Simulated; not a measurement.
Terminations of the (0001) surface of hcp Zr, measured from the surface 'clean 1x1'. Atoms come from or go to: Au: fcc Au, Cu: fcc Cu, Fe: bcc Fe, ferromagnetic, Mg: hcp Mg, Mn: fcc-type Mn, layered antiferromagnet, Mo: bcc Mo, Pt: fcc Pt, Ru: hcp Ru, Sn: beta tin, Ti: hcp Ti, W: bcc W, Zn: hcp Zn, Zr: hcp Zr. ΔE is the energy of forming the row's surface from that one (negative: more stable at these reservoirs); the vacuum level's shift is aligned on the shared bottom. No zero-point or thermal terms. These are constructed structures in small cells; real faces may alloy, dewet or reconstruct in larger ones, and not all known structures of the face are among them. Slabs of about 13 Å with all that they carry, Fermi-Dirac smearing of 0.1 eV. Bottom of the slabs: a bare face, its two planes held. Relaxed from the named starts with such symmetry as they have, on meshes of like density; energies extrapolated to zero smearing; no spin-orbit coupling, no U. Spin-polarised runs, if any, are marked in brackets, and their order is one that fits the cell; the others ran without spin. A dash marks a value that is undefined for that row (no clear gap, or no work function of a gapped slab) or was not read reliably on its mesh.

Calculation: PBE (plane waves to 420 eV, PAW).

| surface | atoms added per 1x1 | ΔE per 1x1 (eV) | shift of the vacuum level (eV) | work function (eV) |
|---|---|---|---|---|
| a pseudomorphic layer of Sn in the host's stacking | +1 Sn | -0.89 | 0.36 | 4.54 |
| a layer of Mo in place of the second plane (1 Zr–Zr bonds formed) | +1 Mo, -1 Zr | 0.60 | -0.35 | 3.83 |
| a layer of Mg in place of the second plane | +1 Mg, -1 Zr | 0.38 | -0.13 | 4.04 |
| a layer of Ti in place of the second plane | +1 Ti, -1 Zr | … | -0.01 | 4.16 |
| a layer of Zn in place of the second plane | +1 Zn, -1 Zr | … | -0.04 | 4.12 |
| a pseudomorphic layer of Ru in the host's stacking | +1 Ru | 0.18 | 0.04 | 4.22 |
| a pseudomorphic layer of W in the host's stacking | +1 W | 1.92 | 0.12 | 4.30 |
| a pseudomorphic layer of Au in the host's stacking | +1 Au | … | -0.24 | 3.94 |
| a pseudomorphic layer of Pt in the host's stacking | +1 Pt | … | 0.36 | 4.53 |
| a pseudomorphic layer of Mn in the host's stacking [spin, 3.8 μB a cell] | +1 Mn | 0.52 | -0.78 | 3.40 |
| a layer of Cu in place of the second plane | +1 Cu, -1 Zr | 0.52 | -0.08 | 4.08 |
| a pseudomorphic layer of Fe in the host's stacking [spin, 2.3 μB a cell] | +1 Fe | 0.78 | -0.32 | 3.85 |

### Question
What belongs in the gaps?

### Answer

- a layer of Ti in place of the second plane, ΔE per 1x1 (eV): 0.13
- a layer of Zn in place of the second plane, ΔE per 1x1 (eV): 0.22
- a pseudomorphic layer of Au in the host's stacking, ΔE per 1x1 (eV): -0.98
- a pseudomorphic layer of Pt in the host's stacking, ΔE per 1x1 (eV): -1.05
